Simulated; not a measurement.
A run: NiSb with a change (biaxial strain +4.36 %, plane normal [001], relaxed out of plane); the program, PBE, PAW, cutoff 420 eV, no SOC.

Input:

Input:
```yaml
crystal:
  lattice:
    - [4.1541973101, 0, 0]
    - [2.0770986551, 3.5976404029, 0]
    - [0, 0, 5.0403202433]
  atoms:
    - { symbol: Ni, position: [0, 0, 0] }
    - { symbol: Ni, position: [0, 0, 0.5] }
    - { symbol: Sb, position: [0.3333333333, 0.3333333333, 0.25] }
    - { symbol: Sb, position: [0.6666666667, 0.6666666667, 0.75] }
basis: { ecutwfc: 420, ecutrho_ratio: 4, xc_grid: 2, fft_grid_basis: typed }
kpoints: { mp_grid: { grid: [17, 17, 11] } }
hamiltonian:
  xc: pbe
  dispersion: none
  pseudopotentials: { kind: paw }
scf: { occupations: { method: fermi_dirac, width: 0.1 } }
relax: { f_tol: 0.005, max_steps: 50, cell: { stress_tol: 0.01, fix: [a, b, gamma] } }
output: { forces: true, stress: true }
checkpoint: { write: state.ck, write_every: 1000 }
```

Output (explanatory and most iteration lines left out):

```
Relaxation: its limit of steps is 50 (relax.max_steps)
Pseudopotential: Ni, paw, valence charge 18
Pseudopotential: Sb, paw, valence charge 15
Crystal: 4 atoms, lattice volume = 75.329 Å³
Basis set: ecut = 420 eV, 1439 PW (Γ), exchange–correlation on 60×60×72 points (8 copies of the dense FFT grid, shifted against one another)
Bands: 40, of which v1, the nominal top of the filled ones, is band 33 counted from 1 (32 counted from 0)
Symmetry: 24 space group operations
Space group: P63/mmc (ITA 194), of the structure as read, at distance tolerance 4.2e-5 Å
k-points: 198 of 3179
Functional: x = pbe(κ = 0.804, μ = 0.2195149727645171), c = pbe(β = 0.06672455060314922)
SCF iter   1: F=—  HF=-24649.337959 eV  |F-HF|=—  |Δ(HF+E_count)|=         —  Δρ=1.83e-3  dr2=1.28e-3  ethr=1.77e-3  ⟨swp⟩=6.5  Hψ=31110  notcnv=0  defer=14
SCF iter   2: F=—  HF=-24649.338784 eV  |F-HF|=—  |Δ(HF+E_count)|=   8.25e-4  Δρ=2.54e-3  dr2=2.72e-3  ethr=1.94e-6  ⟨swp⟩=2.6  Hψ=16274  notcnv=0  defer=23
SCF 1 converged in 7 iterations: F = -24649.338331 eV  dr2 = 6.29e-8
relax step   1: F+E_penalty+E_count = -24649.33833097 eV  Δ(F+E_penalty+E_count) = +0.000e0 eV  max|allowed force component| = 8.529e-18 eV/Å  Δτ_max = 0.0000 Å  P = -5.811 GPa  Ω = 75.329 Å³  fix = [a, b, gamma]  reactions: a -7.836, b -7.836 GPa  (7 SCF iters, dr2 threshold 1.00e-7 eV, accepted)
[... steps on the carried basis left out ...]
relax step   4: F+E_penalty+E_count = -24649.34279958 eV  Δ(F+E_penalty+E_count) = +1.413e-6 eV  max|allowed force component| = 1.214e-17 eV/Å  Δτ_max = 0.0000 Å  P = -4.894 GPa  Ω = 74.574 Å³  energy of the carried Pulay correction = +2.523e-4 eV  fix = [a, b, gamma]  reactions: a -7.341, b -7.341 GPa  (4 SCF iters, dr2 threshold 3.36e-10 eV, accepted)
Crystal: 4 atoms, lattice volume = 74.574 Å³
SCF iter   1: F=—  HF=-24649.342524 eV  |F-HF|=—  |Δ(HF+E_count)|=         —  Δρ=1.62e-5  dr2=2.97e-8  ethr=1.28e-7  ⟨swp⟩=3.1  Hψ=52875  notcnv=0
SCF iter   2: F=—  HF=-24649.342535 eV  |F-HF|=—  |Δ(HF+E_count)|=   1.09e-5  Δρ=8.40e-5  dr2=3.69e-6  ethr=4.50e-11  ⟨swp⟩=3.1  Hψ=18961  notcnv=0
SCF 5 converged in 7 iterations: F = -24649.342535 eV  dr2 = 1.35e-13
SCF converged after 7 iterations
Free energy (F): -24649.342535 eV
Internal energy: -24649.255391 eV  (E = F + TS)
E sigma→0 (E₀):  -24649.298963 eV
Entropy (-TS):   -0.087144 eV (-21.786 meV/atom)
Fermi energy:    13.623255 eV
--- Forces (eV/Å), atoms counted from 1 ---
  atom   1  Ni    -0.00000000    -0.00000000     0.00000000
  atom   2  Ni     0.00000000     0.00000000    -0.00000000
  atom   3  Sb    -0.00000000     0.00000000     0.00000000
  atom   4  Sb     0.00000000    -0.00000000     0.00000000
--- Stress (GPa, compression-positive) ---
       -7.337738      -0.000000       0.000000
       -0.000000      -7.337738       0.000000
        0.000000       0.000000       0.005510
  P = ⅓ Tr σ = -4.8900 GPa (-48.900 kbar)
--- Relaxed structure (4 steps of the walk, 4 accepted, 1 SCFs on fresh bases) ---
  cell:  # Å, volume = 74.5738 Å³
    - [4.154197310111789, -2.8867449490618764e-11, 0.0]
    - [2.0770986550808943, 3.5976404028753572, 0.0]
    - [0.0, 0.0, 4.9897820156704995]
  atoms:
    - { symbol: Ni, position: [3.265375387727522e-36, -4.639713231870814e-37, -1.5921028256647893e-36] }
    - { symbol: Ni, position: [8.331819222250268e-37, 1.487757811061485e-36, 0.49999999999999994] }
    - { symbol: Sb, position: [0.33333333333333337, 0.33333333333333326, 0.24999999999999997] }
    - { symbol: Sb, position: [0.6666666666666667, 0.6666666666666665, 0.7499999999999999] }
```

No phonon test of stability was made. All final runs are without spin polarisation. The cell was made from NiSb in the NiAs type structure (space group P6_3/mmc, No. 194; non-magnetic) by this change: biaxial strain +4.36 %, plane normal [001], relaxed out of plane.
